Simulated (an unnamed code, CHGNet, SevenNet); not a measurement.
SiNi₂ (P6₃/mmc, No. 194, 6 atoms in the cell; start mp-507; a measured phase of this formula has another space group): equilibrium lattice constant a by level of theory

No measured value is used here.

```json
[
 {"level (code)": "CHGNet 0.3.0", "value (Å)": "3.913"},
 {"level (code)": "SevenNet-l3i5", "value (Å)": "3.909"},
 {"level (code)": "LDA (unnamed code)", "value (Å)": "(withheld)"},
 {"level (code)": "PBE (unnamed code)", "value (Å)": "3.912"},
 {"level (code)": "PBEsol (unnamed code)", "value (Å)": "3.869"},
 {"level (code)": "PBE-D3(BJ) (unnamed code)", "value (Å)": "3.871"},
 {"level (code)": "PBE-D4 (unnamed code)", "value (Å)": "(withheld)"}
]
```

Q: Fill in the missing entries.

A: 
- LDA (unnamed code), value (Å): 3.832
- PBE-D4 (unnamed code), value (Å): 3.875

The crystal itself was run without spin with LDA, PBE, PBEsol, PBE-D3(BJ), PBE-D4; a magnetic state was not tried in these runs. CHGNet 0.3.0, SevenNet-l3i5, LDA, PBE, PBEsol, PBE-D3(BJ), PBE-D4: the relaxation could not lower the start's symmetry, so the cell can be a saddle point above a distorted one. The unnamed code's density-functional and Hartree–Fock values are scalar-relativistic unless marked +SOC, with PAW data made under PBE.

Machine-learned potentials (CHGNet 0.3.0, SevenNet-l3i5) are trained on DFT data: a solid inside that data is no test of them.

A start named mp-… is a Materials Project structure, which need not be a measured phase.
